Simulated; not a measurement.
Output of an unnamed-code run (abridged):

```
WARN dft: RAYON_NUM_THREADS=1 ignored (pool sized by the plan → 1); use --threads N
Pseudopotentials: kind: paw
Pseudopotential: Ga, paw, valence charge 13
Pseudopotential: P, paw, valence charge 5
Crystal: 2 atoms, lattice volume = 40.835 Å³
Basis set: ecut = 420 eV, 821 PW (Γ), exchange–correlation on 54×54×54 points (8 copies of the dense FFT grid, shifted against one another)
Bands: 13, of which v1, the nominal top of the filled ones, is band 9 counted from 1 (8 counted from 0)
Symmetry: 6 space group operations
Space group: R3m (ITA 160), of the structure as read, at distance tolerance 3.4e-5 Å
k-points: 65 of 512 (time reversal used)
Initial density: superposition of atomic densities (neutral atoms: chi_scale 0, normalization atom), corrected by the library's trained network
Initial wavefunctions: pseudopotential atomic-orbital guess
Eigensolver: davidson
Functional: x = pbe(κ = 0.804, μ = 0.2195149727645171), c = pbe(β = 0.06672455060314922)
SCF iter   1: F=—  HF=-4539.540535 eV  |F-HF|=—  |Δ(HF+E_count)|=         —  Δρ=1.55e-3  dr2=1.33e-3  ethr=1.77e-3  ⟨swp⟩=6.6  Hψ=5749  notcnv=0
all-band conjugate gradients solve this SCF's bands
preconditioner: auto → none
SCF iter   2: F=—  HF=-4539.539653 eV  |F-HF|=—  |Δ(HF+E_count)|=   8.82e-4  Δρ=1.24e-3  dr2=4.34e-4  ethr=7.39e-6  ⟨swp⟩=2.6  Hψ=2262  notcnv=0
SCF iter   3: F=—  HF=-4539.539471 eV  |F-HF|=—  |Δ(HF+E_count)|=   1.82e-4  Δρ=4.00e-4  dr2=5.26e-5  ethr=2.41e-6  ⟨swp⟩=2.0  Hψ=1654  notcnv=0
SCF iter   4: F=—  HF=-4539.539515 eV  |F-HF|=—  |Δ(HF+E_count)|=   4.48e-5  Δρ=1.15e-4  dr2=3.68e-6  ethr=2.92e-7  ⟨swp⟩=2.0  Hψ=1432  notcnv=0
SCF iter   5: F=—  HF=-4539.539517 eV  |F-HF|=—  |Δ(HF+E_count)|=   1.29e-6  Δρ=3.18e-5  dr2=4.04e-7  ethr=2.05e-8  ⟨swp⟩=2.0  Hψ=1432  notcnv=0
SCF iter   6: F=-4539.539517 eV  HF=-4539.539517 eV  |F-HF|=2.81e-8  |Δ(HF+E_count)|=   4.34e-7  Δρ=9.47e-6  dr2=2.31e-8  ethr=5.56e-10  ⟨swp⟩=7.0  Hψ=4531  notcnv=0
SCF 1 converged in 6 iterations: F = -4539.539517 eV  dr2 = 2.31e-8
SCF converged after 6 iterations
Free energy (F): -4539.539517 eV
Harris-Foulkes:  -4539.539517 eV  (|F-HF|=2.81e-8)
Internal energy: -4539.539517 eV  (E = F + TS)
E sigma→0 (E₀):  -4539.539517 eV
Fermi energy:    7.816319 eV
--- Per-component energies (eV) ---
  E_band       = -59.886041
  E_kinetic    = 186.058729
  E_local      = -2206.469805  (includes V_loc(G=0)·N_el)
  E_nonlocal   = 458.829496
  E_hartree    = 1019.811794
  E_xc         = -130.655248
  E_vxc        = -118.863836  (∫ρ·V_xc dr)
  E_paw        = -2558.403365  (= ΣΔE_a)
  E_vpaw       = -419.058042  (= ΣTr[D̂ρ^β])
  E_aug_tail   = -0.000107  (compensation charges beyond the density's cutoff)
  E_ewald      = -1308.711012
  E_smearing   = -0.000000  (= −TS)
  E_closure    = -0.000000  (closes the sum)
  Σ components = -4539.539517   (vs F -4539.539517, Δ=0.00e0)
--- Forces (eV/Å), atoms counted from 1 ---
  atom   1  Ga    -0.31085511    -0.31085511    -0.31085511
  atom   2  P      0.31085819     0.31085819     0.31085819
  max |Σ_I F_I| component: 3.08e-6 eV/Å
--- Stress (GPa, compression-positive) ---
        1.844797       0.930540       0.930540
        0.930540       1.844797       0.930540
        0.930540       0.930540       1.844797
  P = ⅓ Tr σ = 1.8448 GPa (18.448 kbar)
  The stress holds the Pulay correction. Without it, at fixed plane waves, as pw.x and ABINIT print it: P = 1.8050 GPa
--- Band table (eV; the first three rows and the last of 65) ---
  k-point 0: bands = ["-7.5576", "-7.5423", "-7.5423", "-7.4495", "-7.4495", "-5.4507", "6.7973", "7.0620", "7.0620", "8.7320", "10.8127", "10.8127", "10.9739"]
  k-point 1: bands = ["-7.5626", "-7.5459", "-7.5382", "-7.4495", "-7.4494", "-5.2515", "5.3905", "6.6132", "6.8415", "9.3592", "11.1287", "11.2762", "11.4514"]
  k-point 2: bands = ["-7.5899", "-7.5379", "-7.5294", "-7.4483", "-7.4479", "-4.6884", "3.1649", "6.1902", "6.4260", "9.0696", "11.5591", "11.8357", "13.2864"]
  k-point 64: bands = ["-7.6311", "-7.5163", "-7.5163", "-7.4425", "-7.4425", "-3.3503", "0.2039", "5.8912", "5.8912", "8.7229", "11.7668", "11.7668", "15.3047"]
```

The structure:

```xyz
2
Lattice="0.0000 2.7332 2.7332 2.7332 0.0000 2.7332 2.7332 2.7332 0.0000" Properties=species:S:1:pos:R:3 pbc="T T T"
Ga     0.0289     0.0289     0.0289
P      1.3666     1.3666     1.3666
```

**Question.** What input produced this log?

**Answer.** Other spellings and defaults could give the same log, and not every line can be read from it. The input that was run (DFT, PBE, plane waves, default PAW files):

Unnamed-code input:
```yaml
crystal:
  lattice:
    - [0.000000, 2.733175, 2.733175]
    - [2.733175, 0.000000, 2.733175]
    - [2.733175, 2.733175, 0.000000]
  atoms:
    - { symbol: Ga, position_ang: [0.028868, 0.028868, 0.028868] }
    - { symbol: P, position_ang: [1.366588, 1.366588, 1.366588] }
basis:
  ecutwfc: 420.0 eV
kpoints:
  mp_grid:
    grid: [8, 8, 8]
hamiltonian:
  xc: pbe
  pseudopotentials:
    kind: paw
scf:
  occupations:
    method: fermi_dirac
    width: 0.02 eV
output:
  forces: true
  eigenvalues: true
  stress: true
```

The starting cell has typed, rounded lattice constants, without a prior relaxation at this level. Its lattice was rescaled by up to half a per cent. One atom was moved a little off its site on purpose. The unnamed code's pressure includes its estimate of the finite-basis (Pulay) stress.

The unnamed code is an electronic-structure program.
